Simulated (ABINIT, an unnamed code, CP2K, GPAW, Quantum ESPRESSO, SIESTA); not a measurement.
**One structure in several programs: Na (Im-3m, 1 atom in the cell)**

Self-consistent single point.

```
CELL_PARAMETERS angstrom
     -2.13000     2.13000     2.13000
      2.13000    -2.13000     2.13000
      2.13000     2.13000    -2.13000
ATOMIC_POSITIONS crystal
  Na 0.00000 0.00000 0.00000
```

Shared settings, as the unnamed code writes them: kpoints.mp_grid.grid = 9 9 9; scf.occupations.method = fermi_dirac; scf.occupations.width = 0.1 eV. Potentials and cutoffs stand in the table.

```tsv
code	model	pressure (GPa)	cutoff
ABINIT	PBEsol, norm-conserving pseudopotentials (PseudoDojo nc-sr-04 PBEsol standard)	-0.44	1197 eV
CP2K	PBEsol, GPW, DZVP-MOLOPT-SR-GTH basis, GTH-PBE potentials (GTH_POTENTIALS)	-0.16	grid 950 Ry
unnamed code	PBEsol, default PAW files made with PBE	-0.45	default
Quantum ESPRESSO	PBEsol, SSSP 1.1.2 efficiency (PBE) pseudopotentials	-0.44	40 Ry
GPAW	PBEsol, GPAW PAW datasets PBEsol (made by gpaw-setup)	-0.44	800 eV
SIESTA	GGA PBEsol, numerical atomic orbitals DZP, PseudoDojo PBEsol standard norm-conserving potentials (rewritten from UPF to PSML)	-0.12	grid 300 Ry
```

The spread over the programs that give each value: pressure within 0.33 GPa.

CP2K and SIESTA use small atom-centred bases, whose incompleteness enters pressures, forces and empty levels differently from a plane-wave cutoff. The unnamed code's pressure is given at a fixed set of plane waves, as the other plane-wave codes print theirs.

The starting cell has typed, rounded lattice constants, without a prior relaxation at this level.

Left out of this page: Elk and FLEUR (not drawn, or without a comparable value).

Keys are those of the unnamed code.
